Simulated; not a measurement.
The parent structure is BeTe in the zinc blende structure (space group F-43m, No. 216; a = 5.664 Å). Axes: x, y, z lie along the cube axes.

The values are results of PBE, PAW, 420 eV (spin-orbit coupling left out), not measurements.

Strains are applied to the cell and any free atomic positions relax.

One change was made to it. Results:

The valence-band top at Γ (three highest levels, from the VBM) changes from 0.00, 0.00, 0.00 eV to 0.00, -0.13, -0.13 eV; the band gap shrinks by 0.26 eV, from 2.03 eV to 1.77 eV; the electron mass changes from 1.9 mₑ along k, 0.26 mₑ across (at X) to 1.8 mₑ along k, 0.26 mₑ across (at X).

### Question
Which change produced these results?
A) uniaxial strain ε_zz = +2.00 %
B) uniaxial strain ε_zz = −1.50 %
C) uniaxial strain ε_zz = +2.50 %
D) uniaxial strain ε_zz = −2.50 %

### Answer
D, uniaxial strain ε_zz = −2.50 %. For comparison, the band gap in the other runs: uniaxial strain ε_zz = +2.50 % gives 1.99 eV; uniaxial strain ε_zz = −1.50 % gives 1.87 eV; uniaxial strain ε_zz = +2.00 % gives 2.00 eV.

With Te present, leaving out spin-orbit coupling can change the band edges. Effective masses come from finite differences of ±0.01 Å⁻¹. Along k means along the line from Γ to the band edge. Stability against distortions was not tested.
